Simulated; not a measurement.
Starting geometry of a relaxation of a model of amorphous Al42O67 on wurtzite AlN (0001), as a machine-learned potential (CHGNet) left it. It is a model cell: composition and starting density were chosen by hand.

```xyz
229
Lattice="9.3908 0.0000 0.0000 0.0000 10.8435 0.0000 0.0000 0.0000 24.8796" Properties=species:S:1:pos:R:3 pbc="T T T"
Al     0.0528     1.7569     0.8495
Al     1.6195     4.4663     0.9391
Al     0.1257     7.1294     0.1680
Al     1.5657     9.8790     0.8778
Al     3.0939     1.8281     0.8899
Al     4.7097     4.5044     0.9160
Al     3.1245     7.2246     1.0197
Al     4.7547     9.8148     0.8726
Al     6.3596     1.8221     0.8399
Al     7.9026     4.4692     0.8620
Al     6.2852     7.1704     0.8975
Al     7.8826     9.8887     0.8870
Al     1.6034     0.8839     3.4149
Al     0.0315     3.5695     3.4306
Al     1.5757     6.2928     3.1205
Al     0.0271     9.0093     3.2749
Al     4.7368     0.8724     3.3763
Al     3.1791     3.5688     3.3728
Al     4.7304     6.3098     3.4410
Al     3.1675     9.0415     3.4422
Al     7.8522     0.8866     3.2740
Al     6.2967     3.5956     3.4072
Al     7.8367     6.2680     3.4260
Al     6.2933     8.9949     3.4229
Al     0.0142     1.7869     5.8925
Al     1.6066     4.5031     5.8607
Al     0.0404     7.2170     5.5650
Al     1.5770     9.9316     5.9006
Al     3.1735     1.7889     5.9250
Al     4.7225     4.4995     5.9181
Al     3.1466     7.1991     5.8667
Al     4.7255     9.9397     5.9240
Al     6.2868     1.7829     5.8906
Al     7.8481     4.4817     5.9335
Al     6.2783     7.1975     5.9264
Al     7.8754     9.9473     5.8477
Al     1.5801     0.8967     8.4113
Al     0.0356     3.5976     8.4482
Al     1.5573     6.3331     8.3106
Al     0.0282     8.9992     8.3627
Al     4.7315     0.9068     8.4939
Al     3.1499     3.6138     8.4365
Al     4.7010     6.3138     8.4495
Al     3.1525     9.0249     8.3759
Al     7.8404     0.9059     8.4005
Al     6.2818     3.5979     8.4349
Al     7.8864     6.3249     8.3162
Al     6.3053     9.0357     8.3333
Al     9.3725     1.7763    10.9623
Al     1.5916     4.5868    10.9030
Al     0.0058     7.1959    10.9044
Al     1.6201     9.9470    10.8906
Al     3.1202     1.8119    10.9393
Al     4.7457     4.4915    10.9694
Al     3.0814     7.2420    10.9101
Al     4.7738     9.8612    10.8481
Al     6.3267     1.8366    11.0478
Al     7.8457     4.5415    10.8977
Al     6.3184     7.2413    10.8040
Al     7.8541     9.9463    10.8335
N      1.6153     0.8469     0.2601
N      0.0915     3.5754     0.1849
N      1.5537     6.3035     0.9975
N      0.0310     8.9118     0.6349
N      4.7089     0.8493     0.4064
N      3.1820     3.5998     0.5474
N      4.6395     6.3371     0.3473
N      3.1551     8.9862     0.2687
N      7.8814     0.8613     0.6054
N      6.2980     3.6352     0.2515
N      7.7787     6.2513     0.2868
N      6.3247     8.9592     0.2395
N      0.0695     1.7938     2.8102
N      1.5866     4.4008     2.9004
N      9.3848     7.1919     3.3653
N      1.6402     9.9406     2.8211
N      3.1713     1.7459     2.8298
N      4.7547     4.5179     2.8502
N      3.2281     7.2657     2.9122
N      4.7443     9.9042     2.7894
N      6.2531     1.8211     2.7948
N      7.8693     4.4638     2.7868
N      6.2886     7.1955     2.8129
N      7.8050     9.8996     2.8524
N      1.6043     0.9070     5.3398
N      0.0139     3.5883     5.3385
N      1.6614     6.2634     5.2846
N      0.0370     9.1056     5.2870
N      4.7261     0.8813     5.3061
N      3.1852     3.5724     5.3241
N      4.7325     6.2987     5.3425
N      3.1675     9.0442     5.3536
N      7.8420     0.9123     5.2613
N      6.2842     3.5881     5.3275
N      7.7757     6.2516     5.3583
N      6.2768     9.0124     5.3457
N      0.0206     1.8006     7.8158
N      1.5894     4.4865     7.8095
N      0.0249     7.2344     7.6735
N      1.5897     9.9421     7.8174
N      3.1705     1.7964     7.8595
N      4.7180     4.5092     7.8427
N      3.1676     7.2201     7.7967
N      4.7205     9.9651     7.8324
N      6.2671     1.7967     7.8159
N      7.8547     4.4732     7.8389
N      6.2611     7.2088     7.8263
N      7.8665     9.9533     7.7765
N      1.5718     0.9115    10.3067
N      0.0409     3.6053    10.3844
N      1.5671     6.3351    10.2150
N      0.0514     9.0288    10.3221
N      4.7268     0.9028    10.4521
N      3.1552     3.6213    10.3469
N      4.6867     6.3143    10.3903
N      3.1550     9.0382    10.2556
N      7.8225     0.9221    10.2829
N      6.2793     3.5997    10.3229
N      7.8654     6.3084    10.1979
N      6.3249     9.0387    10.1817
Al     6.8251     1.9177    19.2918
Al     8.0916     9.8322    19.0101
Al     6.5222     8.9390    13.5078
Al     3.1456     3.8146    21.9611
Al     7.7664     0.8021    16.7128
Al     5.0732     7.9236    17.7938
Al     1.4924     6.3194    21.8977
Al     2.9521     7.6963    19.3506
Al     2.1535     4.5476    19.0433
Al     5.0175    10.2833    19.0641
Al     3.1258     5.2275    16.1563
Al     2.2925     2.3404    16.1291
Al     0.4203     2.4361    18.1912
Al     3.2759     9.0427    23.2364
Al     8.5883     0.1401    22.0986
Al     3.1003     3.6844    13.3662
Al     8.6761     4.1748    20.5077
Al     3.2699     9.0599    13.3479
Al     7.7314     6.4343    18.2056
Al     8.9793     7.5559    15.6382
Al     7.7317     6.3525    13.5557
Al     4.2496     1.3865    22.3254
Al     0.5777    10.3407    15.9506
Al     1.6528     0.8088    23.1967
Al     5.2325     2.5542    16.6047
Al     1.9989    10.5272    18.6334
Al     0.1745     4.9043    16.5895
Al     2.5208     8.3248    16.0898
Al     1.0003     9.0107    21.2661
Al     6.4292     8.9190    23.1834
Al     3.8310     2.1375    19.2528
Al     7.5249     0.6416    13.6709
Al     0.0690     3.4190    23.1241
Al     4.4887     6.4164    23.3219
Al     6.3800     3.8409    13.6905
Al     6.2043     3.8914    23.2324
Al     4.8999    10.6706    15.8078
Al     7.7852     6.1011    23.2495
Al     6.3224     5.0415    16.2450
Al     7.9910     7.3384    20.6865
Al     1.4707     6.3699    13.6531
Al     1.4907     0.9243    13.4271
O      8.5311     0.4993    15.1449
O      7.6728     4.6422    12.6377
O      6.1024    10.4399    14.4502
O      3.3304     7.4769    17.5263
O      6.1479     6.6394    17.3581
O      4.6337     8.4796    19.4986
O      7.6766    10.0267    12.5744
O      2.0018     9.1451    19.7655
O      2.4151     6.1433    20.0082
O      7.3759     7.6443    22.3207
O      7.5144     8.1267    19.1779
O      0.7468    10.1798    22.6498
O      0.8500     0.9030    18.9073
O      7.5867     7.9439    14.6657
O      0.2219     6.4584    23.3552
O      5.2289     9.5662    17.2570
O      0.5715     3.0729    16.4679
O      0.8704     8.6901    15.1614
O      4.6508     4.5099    16.6817
O      3.1070     5.4993    22.6330
O      8.0697     1.9929    17.9740
O      7.0489    10.4354    22.6555
O      7.8314     5.7002    19.9480
O      2.6508     6.6340    15.1120
O      7.8547     4.8545    17.1800
O      9.3624     1.6736    22.7444
O      4.8370     3.1664    22.4611
O      6.4754     5.5315    14.5601
O      6.0865     0.9415    16.6199
O      6.5795     7.3684    12.5144
O      2.5568     2.2503    22.6105
O      6.3746     3.2213    15.3676
O      3.2056     3.5982    20.1963
O      2.7207     3.7963    15.0540
O      3.5949     0.3845    18.6592
O      9.3790     6.9078    12.6520
O      4.6852     1.1687    20.6467
O      1.8355     5.2198    17.3618
O      8.9107    10.0028    20.5712
O      6.6094     2.0078    12.8211
O      0.8446     4.4131    21.7798
O      2.6903     7.4959    12.6525
O      8.5904    10.1355    17.3169
O      1.8656     9.7379    17.0834
O      3.6512     9.3271    15.0531
O      2.0016    10.1923    12.6710
O      0.0552     5.8724    14.9057
O      4.8080     9.3277    12.5292
O      7.6327     2.7680    20.5774
O      3.9232     1.4991    15.8801
O      2.2600     8.0285    22.2470
O      4.7276     4.1279    12.7584
O      7.9159     4.2557    22.7770
O      5.9704     5.6174    22.9061
O      3.2808    10.7353    22.8004
O      5.2409     1.1844    24.0588
O      9.1369     6.9928    17.2684
O      2.5964     2.7555    17.9480
O      1.8987     4.8198    12.6737
O      0.4725     3.9022    19.2147
O      2.7618     2.0407    12.7193
O      6.6784     0.0620    19.3037
O      1.5870     0.8680    15.1717
O      5.3855     2.6097    18.4596
O      0.3021     7.3920    20.9434
O      4.8029     8.1725    22.9064
O      9.3469     1.4166    12.7035
```

Method: PBE, scalar-relativistic without spin-orbit coupling (plane waves to 420 eV, PAW). Sampling: a 2×1×1 Γ-centred mesh; Fermi-Dirac width 0.05 eV; no spin polarisation. The cell may change along c alone.

Neighbours within Al-Al 2.66 Å, Al-N 2.16 Å, Al-O 2.34 Å, N-N 1.70 Å, N-O 1.64 Å, O-O 1.58 Å count as bonded. Two cations that share two anions don't count as bonded, nor two that share one unless they lie closer than Al-Al 2.59 Å.

Task: What does the relaxation do?

Result: The energy falls by 9 meV/atom in 11 steps, and the largest force component goes from 1.58 to 0.029 eV/Å. The run converged. The volume changes by +0.1 %, to 2535.2 Å³ (the energy change holds a step of up to some meV/atom where a fresh plane-wave basis is taken at the new cell). Stress components of up to 1.4 GPa stay. Mean coordination at one set of cut-offs (metal atoms count anions alone where O, N, F or Cl are present; crystal and film together): Al 4.24 to 4.24, N 3.92 to 3.92, O 2.97 to 2.97. A later run seeded with moments kept them and lay lower, so this end isn't the lowest state found.

Task: Which 12 atoms move most, and how (Å, apart from the cell's own change and a common shift)?

Result: 
```csv
atom,dx,dy,dz
N75,0.08,0.02,-0.42
O199,-0.03,0.31,0.12
Al27,0.02,0.00,0.29
Al15,0.07,0.00,0.24
O175,0.12,0.08,0.19
Al130,0.05,-0.15,-0.16
O220,-0.08,-0.22,-0.03
O197,0.09,-0.04,0.21
Al129,-0.12,0.14,0.07
Al142,-0.07,0.10,0.15
Al152,0.14,0.02,-0.10
O189,-0.12,0.12,0.01
```
